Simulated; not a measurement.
Results of PBE (plane waves, PAW) for C11b WSi2.

Run with plane-wave cutoff 520 eV, 24×24×24 k mesh, Fermi–Dirac smearing 0.05 eV, no spin polarisation, scalar-relativistic PAW data made under PBE.

Shape and atoms are relaxed at each volume.

Pressure at four volumes; x = ln(V/13.672 Å³). One pressure is withheld.

| V (Å³/atom) | x | P (GPa) |
|---|---|---|
| 13.125 | -0.0408 | 9.70 |
| 13.672 | 0.0000 | 0.00 |
| 13.945 | 0.0198 | -4.11 |
| 14.219 | 0.0392 | ? |

**Question.** Pass a parabola P(x) through the three rows shown, estimate the bulk modulus and its pressure derivative near zero pressure, and predict the withheld pressure.

**Answer.** Slopes between the rows: (0.00 − (9.70))/(0.0000 − (-0.0408)) = -237.75 and (-4.11 − (0.00))/(0.0198 − (0.0000)) = -207.58 GPa. Their difference over the span 0.0606 is c = 30.17/0.0606 = 497.9 GPa, so P(x) = 9.70 + (-237.75)(x − (-0.0408)) + 497.9 (x − (-0.0408))(x − (0.0000)). At the middle row B = −dP/dx = −[-237.75 + 497.9 × 0.0408] = 217.4 GPa, and B′ = dB/dP = 2c/B = 4.6. At x = 0.0392 the parabola gives -7.76 GPa; the run gives -7.80 GPa. The Birch–Murnaghan fit to the energies at all volumes has B0 = 217 GPa and B′ = 4.4.

Spin–orbit coupling is not included.
